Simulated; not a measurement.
Start of a relaxation of Sb2Te3 on Sb2Te3 on Sb2Te3 (facing Te atop Te, which symmetry holds and which is mostly a maximum against sliding):

```yaml
crystal:
  lattice:
    - [4.24141, 0.00000, 0.00000]
    - [-2.12071, 3.67317, 0.00000]
    - [0.00000, 0.00000, 46.40000]
  atoms:
    - { symbol: Te, position: [0.33333, 0.66667, 0.19397] }
    - { symbol: Sb, position: [0.66667, 0.33333, 0.23060] }
    - { symbol: Te, position: [0.00000, 0.00000, 0.27371] }
    - { symbol: Sb, position: [0.33333, 0.66667, 0.31681] }
    - { symbol: Te, position: [0.66667, 0.33333, 0.35345] }
    - { symbol: Te, position: [0.66667, 0.33333, 0.42026] }
    - { symbol: Sb, position: [0.33333, 0.66667, 0.45690] }
    - { symbol: Te, position: [0.00000, 0.00000, 0.50000] }
    - { symbol: Sb, position: [0.66667, 0.33333, 0.54310] }
    - { symbol: Te, position: [0.33333, 0.66667, 0.57974] }
    - { symbol: Te, position: [0.33333, 0.66667, 0.64655] }
    - { symbol: Sb, position: [0.66667, 0.33333, 0.68319] }
    - { symbol: Te, position: [0.00000, 0.00000, 0.72629] }
    - { symbol: Sb, position: [0.33333, 0.66667, 0.76940] }
    - { symbol: Te, position: [0.66667, 0.33333, 0.80603] }
```

The numbers are results of PBE+D3(BJ) (plane waves to 420 eV, PAW), not measurements. Scalar-relativistic, without spin–orbit coupling. Its k-point mesh 9×9×1, Fermi–Dirac width 0.01 eV. A dipole correction is on.

Held fixed: the whole cell; free forces relaxed under 0.012 eV/Å.

Q: What does it relax into, and how much energy is released?

A: The energy falls by 0.452 eV, and the end has space group P-3m1, which the start had and the run cannot lower; the largest move of an atom within the cell is 0.682 Å (Sb4).

```yaml
crystal:
  lattice:
    - [4.24141, 0.00000, 0.00000]
    - [-2.12071, 3.67317, 0.00000]
    - [0.00000, 0.00000, 46.40000]
  atoms:
    - { symbol: Te, position: [0.33333, 0.66667, 0.17985] }
    - { symbol: Sb, position: [0.66667, 0.33333, 0.21683] }
    - { symbol: Te, position: [0.00000, 0.00000, 0.25953] }
    - { symbol: Sb, position: [0.33333, 0.66667, 0.30212] }
    - { symbol: Te, position: [0.66667, 0.33333, 0.33930] }
    - { symbol: Te, position: [0.66667, 0.33333, 0.42028] }
    - { symbol: Sb, position: [0.33333, 0.66667, 0.45742] }
    - { symbol: Te, position: [0.00000, 0.00000, 0.50000] }
    - { symbol: Sb, position: [0.66667, 0.33333, 0.54258] }
    - { symbol: Te, position: [0.33333, 0.66667, 0.57972] }
    - { symbol: Te, position: [0.33333, 0.66667, 0.66070] }
    - { symbol: Sb, position: [0.66667, 0.33333, 0.69788] }
    - { symbol: Te, position: [0.00000, 0.00000, 0.74047] }
    - { symbol: Sb, position: [0.33333, 0.66667, 0.78317] }
    - { symbol: Te, position: [0.66667, 0.33333, 0.82015] }
```
